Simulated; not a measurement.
**HgSe under a change: pressure 22.5 GPa**

The parent structure is HgSe in the zinc blende structure (space group F-43m, No. 216; a = 6.260 Å).

Modification: a hydrostatic pressure of 22.5 GPa.

Method: plane-wave PAW DFT at the PBE level (unnamed code 420 eV), no SOC. Γ-centred 13×13×13 mesh, Fermi–Dirac width 0.05 eV.

The volume per atom shrinks by 7.239 Å³ to 23.43 Å³ and the density goes up by 2.34 g/cm³, from 7.57 g/cm³ to 9.91 g/cm³. The shortest interatomic distance shrinks by 23.3 pm (271.1 pm → 247.8 pm) and the enthalpy H = E + PV relative to the base's energy comes out as +3.68 eV/atom. The band gap is still zero.

Final structure:

```xyz
2
Lattice="0.0000 2.8613 2.8613 2.8613 0.0000 2.8613 2.8613 2.8613 0.0000" Properties=species:S:1:pos:R:3 pbc="T T T"
Hg     0.0000     0.0000     0.0000
Se     4.2919     4.2919     4.2919
```

With Hg present, leaving out spin-orbit coupling can change the band edges. Load acts through the strain it causes; cell and atoms are relaxed under it. Stability against distortions was not tested. Tetrahedral semiconductors of this kind turn to denser phases somewhere between about 1 and 50 GPa; those were not computed, so compressed cells here can lie past the real transition. All final runs are without spin polarisation. At ambient pressure zinc blende HgSe really is a zero-gap semimetal with inverted bands; that the gap stays zero in the compressed cell can be the functional's error, since PBE tends to overstate the inversion.
